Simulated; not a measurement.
The reference is TaN in the rock salt structure (space group Fm-3m, No. 225; a = 4.417 Å).

(Cell as relaxed with PBE.)

Levels (PAW): PBE (420 eV, no SOC); r2SCAN (500 eV, no SOC).

Each level relaxes its own structure.

| base | PBE | r2SCAN |
|---|---|---|
| volume per atom | 10.77 Å³ | 10.62 Å³ |
| lattice parameter a | 4.417 Å | 4.396 Å |
| band gap | zero | zero |

Perturbation: Nb takes the place of Ta on all its sites; the structure is relaxed again.

| quantity | PBE | r2SCAN |
|---|---|---|
| lattice parameter a | 4.421 Å | 4.411 Å |
| band gap | zero | zero |

PBE's lattice parameter a lies 0.010 Å above r2SCAN's (0.2 %); the two agree on the band gap. Neither level is exact; r2SCAN is the comparison here, not a measurement.

Whether these cells are dynamically stable was not tested. The final runs are not spin-polarised. This is not the structure that TaN has at room temperature and ambient pressure.
